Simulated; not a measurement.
System: SiC (model structure, started from the CdTe type, P6₄22, No. 181, 6 atoms in the cell). Method: G0W0@PBEsol (plane waves, hard PAW, contour deformation).

The same calculation (at the PBEsol cell, 9.536 Å³/atom) with different numerical settings; throughout: response cutoff 100 eV, empty bands 239:

```tsv
run	k mesh	quasiparticle gap on the mesh (eV)	quasiparticle gap at Γ (eV)	rough time
1	6×6×2	1.397	4.069	3 core-min
2	9×9×2	1.542	4.067	10 core-min
3	12×12×4	1.395	4.072	90 core-min
```

In the column quasiparticle gap at Γ (eV) the first row differs from the last by -0.003 and the next to last by -0.005.

The gap on the mesh is taken between the band edges at sampled k-points only. The conduction-band minimum lies at (0, ½, 0), which the 9×9×2 mesh misses, so its larger gap comes from the sampling and not from a change in the quasiparticle corrections.

The last row is no converged limit: other settings stay fixed.

A model structure was made by putting elements into a prototype or built by hand; it is no filed structure, need not be a known phase, and can be a saddle point held by its symmetry.
